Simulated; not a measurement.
Response to strain in PbTiO3

The parent structure is PbTiO3 in the cubic perovskite structure (space group Pm-3m, No. 221; a = 3.9192 Å). Axes: x, y, z lie along the cube axes.

Strains are applied to the cell and any free atomic positions relax; under biaxial strain the out-of-plane vector relaxes too.

All numbers come from PBEsol (PAW; 420 eV plane waves; no spin-orbit coupling).

Candidates:
(a) biaxial strain −2.78 %, plane normal [110], relaxed out of plane
(b) uniaxial strain ε_xx = −2.48 %
(c) biaxial strain −3.61 %, plane normal [001], relaxed out of plane
(d) isotropic strain −2.62 %

Notes on the quantities. energy relative to the base: free energy F.

**Question.** Order them by energy relative to the base, lowest first.

**Answer.** (b) uniaxial strain ε_xx = −2.48 % (+8.1 meV/atom), (a) biaxial strain −2.78 %, plane normal [110], relaxed out of plane (+22 meV/atom), (c) biaxial strain −3.61 %, plane normal [001], relaxed out of plane (+38 meV/atom), (d) isotropic strain −2.62 % (+49 meV/atom)

Stability against distortions was not tested. All final runs are without spin polarisation. Many cubic perovskites are stable only at high temperature; tilts and polar distortions were not tested. This is not the structure that PbTiO3 has at room temperature and ambient pressure.
